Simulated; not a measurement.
This concerns the formation energy of Mo5SiB2 (I4/mcm) from the elements. Reaction: 2 B (R-3m) + Si (diamond) + 5 Mo (bcc) → Mo5SiB2 (I4/mcm). Negative: the products are lower in energy. The value is per atom of the solid.

Mo5SiB2 (I4/mcm), 16 atoms in the cell; this is a cell whose start was taken from, or built on, an entry of a structure database, and that this text hasn't matched to a measured one; spin state with PBE: run without spin, k-point mesh 6×6×6 on the run's own vectors.
```
CELL_PARAMETERS angstrom
      6.04465     0.00000     0.00000
      0.00000     6.04465     0.00000
     -3.02232    -3.02232     5.56409
ATOMIC_POSITIONS crystal
  Si 0.75000 0.75000 0.50000
  Si 0.25000 0.25000 0.50000
  B  0.62103 0.87897 0.00000
  B  0.37897 0.12103 0.00000
  B  0.12103 0.62103 0.00000
  B  0.87897 0.37897 0.00000
  Mo 0.00000 0.00000 0.00000
  Mo 0.50000 0.50000 0.00000
  Mo 0.47494 0.97494 0.27821
  Mo 0.52506 0.02506 0.72179
  Mo 0.30327 0.47494 0.27821
  Mo 0.69673 0.52506 0.72179
  Mo 0.80327 0.30327 0.27821
  Mo 0.19673 0.69673 0.72179
  Mo 0.97494 0.80327 0.27821
  Mo 0.02506 0.19673 0.72179
```

B (R-3m), 12 atoms in the cell, k-point mesh 8×8×8 on the run's own vectors. Conventional cell: a = 4.8984 Å, b = 4.8984 Å, c = 12.5457 Å, α = 90.00°, β = 90.00°, γ = 120.00°.

Si (diamond, Fd-3m), 2 atoms in the cell, k-point mesh 10×10×10 on the run's own vectors. Conventional cell: a = 5.4697 Å, b = 5.4697 Å, c = 5.4697 Å, α = 90.00°, β = 90.00°, γ = 90.00°.

Mo (bcc, Im-3m), 1 atom in the cell; spin state with PBE: run without spin, k-point mesh 26×26×26 on the run's own vectors. Conventional cell: a = b = c = 3.1612 Å, α = β = γ = 90.00°.

All numbers come from an electronic-structure code, plane waves with PAW, its PAW set soft_1, cutoff 500 eV. The structures are at rest with PBE; other levels are single points on them. Neutral cells; Fermi-Dirac smearing of at most 0.10 eV in the solids, energies taken to zero width. The lattices are those relaxed with PBE, so at other levels the solids can be strained. A dispersion term (D3(BJ), or D4 for r2SCAN) was computed beside these levels and is taken off wherever the name lacks it. Space groups of crystals are read within 0.01 Å. Static lattices, no vibrational contributions. Cells are local rest points, mostly with their start's symmetry.

Question: What is the computed value (r2SCAN)?

Answer: -0.42 eV/atom, for 2 B (R-3m) + Si (diamond) + 5 Mo (bcc) → Mo5SiB2 (I4/mcm).
